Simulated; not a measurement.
The complex Al vacancy + Pt on the Al site in fcc Al (the Al site; Al 2.86 Å away) and its isolated parts, neutral cells.

Method: PBE, PAW (plane waves to 420 eV). Set-up: 108-site cell; 4×4×4 shifted k-points; no spin–orbit coupling; one cell size and one k-mesh only, so the errors from both are untested; the relaxation kept the symmetry of the starting site.

```
defect                          charge  E_f, elements as references (eV)
------------------------------  ------  --------------------------------
Al vacancy                           0                              0.58
Pt on the Al site                    0                             -2.01
Al vacancy + Pt on the Al site       0                             -1.55
```

Binding energy, the parts less the complex: 0.58 + -2.01 − (-1.55) = 0.12 eV. Positive means bound: in this cell and on this k-mesh the vacancy and Pt come out weakly attractive as nearest neighbours. In a metal such as Al, the error of the k-mesh can be as large as so small a binding energy, so the sign needs a check on denser meshes.
